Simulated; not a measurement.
## A computed series for MgAl2C2: pressure series

Consider MgAl2C2 (space group P-3m1, No. 164; a = 3.391 Å, c = 5.825 Å; a cell from a computed database, its experimental status unchecked).

Cell and atoms are relaxed at each pressure.

Computed with Kohn–Sham DFT with the PBE functional, run with PAW and 420 eV plane waves, no spin-orbit coupling.

Notes on the quantities. enthalpy: H = E + PV relative to the base's energy.

| variant | width of the top valence band | density | enthalpy | c/a ratio |
|---|---|---|---|---|
| base | 2.58 eV | 2.93 g/cm³ | – | 1.718 |
| pressure −2 GPa | 2.53 eV | 2.88 g/cm³ | -0.15 eV/atom | 1.724 |
| pressure −1 GPa | 2.56 eV | 2.91 g/cm³ | -0.07 eV/atom | 1.721 |
| pressure 3 GPa | 2.65 eV | 2.99 g/cm³ | +0.21 eV/atom | 1.709 |
| pressure 7 GPa | 2.74 eV | 3.07 g/cm³ | +0.49 eV/atom | 1.700 |
| pressure 15 GPa | 2.89 eV | 3.22 g/cm³ | +1.03 eV/atom | 1.683 |
| pressure 30 GPa | 3.15 eV | 3.46 g/cm³ | +1.98 eV/atom | 1.658 |
| pressure 100 GPa | … | … | +5.82 eV/atom | … |

**Question.** What belongs in the blanks?

**Answer.** 
- pressure 100 GPa, width of the top valence band: 4.09 eV
- pressure 100 GPa, density: 4.25 g/cm³
- pressure 100 GPa, c/a ratio: 1.585

The levels and masses belong to the bands next to the band gap. Load acts through the strain it causes; cell and atoms are relaxed under it. Whether these cells are dynamically stable was not tested. Competing high-pressure phases were not computed.
